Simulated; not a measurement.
A structure of fcc Al (1 1 0) on alpha cristobalite (1 0 0) (film strained to the substrate, faces as cut) off equilibrium:

```
CELL_PARAMETERS angstrom
      7.09880     0.00000     0.00146
      0.00000     5.08305    -0.01501
     -2.95187    -0.50526    27.07575
ATOMIC_POSITIONS crystal
  Si 0.81603 0.81610 0.14321
  Si 0.28331 0.19154 0.04013
  Si 0.56745 0.31517 0.13360
  Si 0.03539 0.68919 0.04656
  O  0.92839 0.76757 0.09515
  O  0.63283 0.62156 0.13927
  O  0.47628 0.25719 0.07698
  O  0.74897 0.12205 0.14534
  O  0.22582 0.88588 0.05128
  O  0.94470 0.75840 0.19450
  O  0.11298 0.38329 0.05776
  O  0.41195 0.26366 0.17168
  Si 0.89871 0.83902 0.33284
  Si 0.35509 0.21648 0.22690
  Si 0.64812 0.33778 0.32120
  Si 0.11428 0.71782 0.23838
  O  0.04512 0.78302 0.29213
  O  0.71679 0.64315 0.32308
  O  0.53627 0.27294 0.26732
  O  0.83039 0.14392 0.32975
  O  0.29003 0.91160 0.23036
  O  0.00158 0.79167 0.38807
  O  0.18150 0.41239 0.23689
  O  0.51122 0.29768 0.36437
  Si 0.98974 0.86061 0.52422
  Si 0.42951 0.24375 0.41633
  Si 0.72639 0.35891 0.51374
  Si 0.18698 0.74504 0.42701
  O  0.13968 0.80477 0.48319
  O  0.80437 0.66175 0.50913
  O  0.58985 0.29138 0.46274
  O  0.91645 0.16637 0.51067
  O  0.35812 0.93957 0.41540
  O  0.25213 0.44016 0.42191
  Al 0.25299 0.20253 0.64480
  Al 0.56735 0.85342 0.63891
  Al 0.91438 0.53736 0.64825
  Al 0.21558 0.68902 0.59717
  Al 0.56091 0.35191 0.59235
  Al 0.89636 0.03544 0.61074
  Al 0.96931 0.55283 0.75068
  Al 0.31021 0.22228 0.74995
  Al 0.63391 0.87800 0.74751
  Al 0.96023 0.04604 0.70856
  Al 0.28127 0.70956 0.70112
  Al 0.61521 0.36542 0.69863
  Al 0.67676 0.90534 0.85608
  Al 0.01535 0.57294 0.85224
  Al 0.34376 0.23518 0.85364
  Al 0.66000 0.39825 0.80638
  Al 0.98982 0.06569 0.80956
  Al 0.33014 0.73214 0.80716
  Al 0.38057 0.25274 0.95698
  Al 0.71156 0.93552 0.96068
  Al 0.03107 0.59819 0.95172
  Al 0.36119 0.74622 0.91360
  Al 0.69098 0.42197 0.91080
  Al 0.02793 0.09157 0.91264
```

These are PBE (plane waves to 420 eV, PAW) values and carry that method's errors. Spin–orbit coupling is left out; the runs are not spin-polarised. Its k-point mesh 4×5×1, Fermi–Dirac width 0.05 eV.

Task: What forces act on the atoms (eV/Å, in the order given), and what is the pressure?

Result: 
```tsv
atom	Fx	Fy	Fz
Si1	-0.205	0.022	0.134
Si2	-0.005	0.014	0.595
Si3	-0.010	-0.050	0.004
Si4	0.976	-0.217	0.350
O5	-0.036	-0.038	-0.569
O6	0.008	0.013	-0.018
O7	0.193	0.051	0.104
O8	0.074	-0.050	-0.008
O9	-0.312	-0.043	-0.237
O10	0.033	0.009	-0.008
O11	-0.103	0.148	-0.128
O12	-0.102	-0.037	0.030
Si13	0.016	-0.052	0.010
Si14	0.045	0.063	-0.022
Si15	-0.067	-0.056	0.141
Si16	-0.024	0.061	-0.094
O17	0.030	-0.019	-0.024
O18	-0.001	0.017	-0.069
O19	0.031	0.014	-0.019
O20	0.031	-0.003	-0.038
O21	0.037	0.008	0.052
O22	-0.077	0.017	0.029
O23	-0.012	-0.015	0.078
O24	0.015	-0.001	-0.087
Si25	-0.315	-0.291	-1.394
Si26	0.024	0.002	0.023
Si27	-0.123	-0.016	-0.428
Si28	0.118	0.056	-0.222
O29	0.064	-0.027	0.260
O30	0.242	0.277	0.269
O31	0.052	0.009	0.109
O32	-0.205	-0.200	0.588
O33	0.032	-0.018	0.026
O34	-0.076	0.036	0.058
Al35	0.175	-0.018	0.002
Al36	0.088	0.054	0.113
Al37	-0.078	0.009	0.094
Al38	0.050	0.147	0.192
Al39	0.158	-0.036	0.009
Al40	-0.074	0.031	0.164
Al41	0.044	0.018	0.160
Al42	0.018	-0.076	0.122
Al43	-0.025	0.056	0.220
Al44	-0.099	-0.028	-0.115
Al45	-0.029	0.096	-0.038
Al46	-0.040	0.004	-0.061
Al47	0.014	0.028	-0.016
Al48	-0.111	0.074	0.060
Al49	0.042	0.000	0.230
Al50	-0.093	-0.006	-0.177
Al51	-0.031	-0.030	-0.269
Al52	-0.024	0.005	-0.184
Al53	-0.011	-0.002	-0.041
Al54	0.161	-0.180	-0.227
Al55	-0.221	0.207	0.604
Al56	0.001	0.054	-0.128
Al57	-0.125	-0.035	-0.027
Al58	-0.141	-0.059	-0.185
```

Pressure: -0.65 GPa.
